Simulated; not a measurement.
Start of a relaxation of WS2 on WS2 (WS2 trigonal-prismatic (1H)):

```xyz
6
Lattice="3.1594 0.0000 0.0000 -1.5797 2.7361 0.0000 0.0000 0.0000 27.3800" Properties=species:S:1:pos:R:3 pbc="T T T"
S      1.5797     0.9120     9.0000
W      0.0000     1.8241    10.5700
S      1.5797     0.9120    12.1400
S      0.0000     0.0000    15.2400
W      1.5797     0.9120    16.8100
S      0.0000     0.0000    18.3800
```

Level of theory: PBE (plane waves to 420 eV, PAW). Spin–orbit coupling is left out. Its k-point mesh 12×12×1, Fermi–Dirac width 0.01 eV. A dipole correction is on.

Without a dispersion term the force test is met over a range of spacings. Held fixed: the whole cell; free forces relaxed under 0.012 eV/Å.

**Question.** What does it relax into, and how much energy is released?

**Answer.** The energy falls by 0.049 eV, and the end has space group P3m1, which the start had and the run cannot lower; the largest move of an atom within the cell is 0.660 Å (S1).

```xyz
6
Lattice="3.1594 0.0000 0.0000 -1.5797 2.7361 0.0000 0.0000 0.0000 27.3800" Properties=species:S:1:pos:R:3 pbc="T T T"
S      1.5797     0.9120     8.3399
W      0.0000     1.8241     9.9211
S      1.5797     0.9120    11.5023
S      0.0000     0.0000    15.8777
W      1.5797     0.9120    17.4589
S      0.0000     0.0000    19.0401
```
